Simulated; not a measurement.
Start from ZnGeP$_{2}$ in the chalcopyrite structure (space group I-42d, No. 122; a = 5.500 Å, c = 10.845 Å). Axes: x, y, z lie along a, b, c of the conventional cell.

Method: PBE, no spin-orbit coupling.

Modification: the cell is scaled by 0.9850 in all directions, atoms relaxed at fixed cell.

**Question.** Predict the stress tensor and what it implies for the stiffness.

**Answer.** Stress of the strained cell less that of the base (GPa, compression positive):
```
   3.73    0.00    0.00
   0.00    3.73    0.00
   0.00    0.00    3.74
```

Then B = −ΔP/(ΔV/V₀) with ΔV/V₀ = -0.0443 gives secant stiffness values (nonlinear terms included at this strain): B (at held cell shape, above the free-shape value) ≈ 84 GPa.

As a check, the harmonic strain energy −½ V₀ Δσ:ε is 11 meV/atom; the computed energy rise is 10 meV/atom.

No phonon test of stability was made.
